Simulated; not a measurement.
A 31-atom cell of Cu vacancy + Os on the Cu site in fcc Cu, charge 0, off equilibrium (a step of a relaxation). These are PBE, PAW (plane waves to 420 eV) values and carry that method's errors. 6×6×6 shifted k-points, no spin polarisation. The relaxation began from host sites. No random moves were made, so the site's symmetry is held.

```
31
Lattice="7.260 0.000 0.000 0.000 7.260 0.000 0.000 0.000 7.260" Properties=species:S:1:pos:R:3 pbc="T T T"
Os     0.000     1.815     1.815
Cu     1.815     0.000     1.815
Cu     1.815     1.815     0.000
Cu     0.000     0.000     3.630
Cu     0.000     1.815     5.445
Cu     1.815     0.000     5.445
Cu     1.815     1.815     3.630
Cu     0.000     3.630     0.000
Cu     0.000     5.445     1.815
Cu     1.815     3.630     1.815
Cu     1.815     5.445     0.000
Cu     0.000     3.630     3.630
Cu     0.000     5.445     5.445
Cu     1.815     3.630     5.445
Cu     1.815     5.445     3.630
Cu     3.630     0.000     0.000
Cu     3.630     1.815     1.815
Cu     5.445     0.000     1.815
Cu     5.445     1.815     0.000
Cu     3.630     0.000     3.630
Cu     3.630     1.815     5.445
Cu     5.445     0.000     5.445
Cu     5.445     1.815     3.630
Cu     3.630     3.630     0.000
Cu     3.630     5.445     1.815
Cu     5.445     3.630     1.815
Cu     5.445     5.445     0.000
Cu     3.630     3.630     3.630
Cu     3.630     5.445     5.445
Cu     5.445     3.630     5.445
Cu     5.445     5.445     3.630
```

Question: Which atoms (counted from 1) feel the largest forces, and how much energy is released by the end of this relaxation?

Answer: 
| atom | Fx | Fy | Fz | size (eV/Å) |
|---|---|---|---|---|
| Os1 | 0.00 | -0.30 | -0.30 | 0.43 |
| Cu5 | 0.00 | -0.15 | 0.19 | 0.24 |
| Cu9 | 0.00 | 0.19 | -0.15 | 0.24 |
| Cu7 | 0.14 | -0.01 | 0.19 | 0.24 |
| Cu10 | 0.14 | 0.19 | -0.01 | 0.24 |
| Cu23 | -0.14 | -0.01 | 0.19 | 0.24 |
| Cu26 | -0.14 | 0.19 | -0.01 | 0.24 |
Relaxation lowers the energy by 0.053 eV.
